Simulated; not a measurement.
# Energy of fluorite ZrO2 (high-temperature phase) less that of ZrO2 (space group No. 14), by level of theory

No measured value is used here.

| level (code) | value (meV/atom) |
|---|---|
| LDA | [?] |
| PBE | 71 |
| rVV10 | 57 |
| r²SCAN+rVV10 | 46 |
| HSE06 | 57 |

Task: Fill in the missing entries.

Result: 
- LDA, value (meV/atom): 32

LDA, PBE, rVV10, r²SCAN+rVV10, HSE06: symmetry holds this phase in the static calculation, where it need not be a minimum. Each level is taken at its own relaxed cells, except that the HSE06 energy of the No. 14 phase is from a single-point run, without relaxation in that run, which can shift the HSE06 difference. The program's density-functional and Hartree–Fock values are scalar-relativistic unless marked +SOC, with PAW data made under PBE.
